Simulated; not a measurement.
A calculation on Ru (Fm-3m, No. 225, 1 atom in the cell; start COD 1534914; another form than the element's usual one) returned lattice constant a 3.810 Å, cohesive energy 6.64 eV/atom.

Which level of theory produced these numbers?
(A) PBEsol
(B) PBE-D3(BJ)
(C) PBE
(D) LDA

C, PBE

The others give: LDA 3.746 Å, 8.66 eV/atom; PBEsol 3.769 Å, 7.66 eV/atom; PBE-D3(BJ) 3.780 Å, 7.26 eV/atom.

Unless a cell is named, each level is at its own relaxed cell (LDA 13.15, PBE 13.83, PBE-D3(BJ) 13.51, PBEsol 13.38 Å³/atom).

Caveats: the relaxation could not lower the start's symmetry, so the cell can be a saddle point above a distorted one (LDA, PBEsol, PBE-D3(BJ), PBE). The program's density-functional and Hartree–Fock values are scalar-relativistic unless marked +SOC, with PAW data made under PBE.
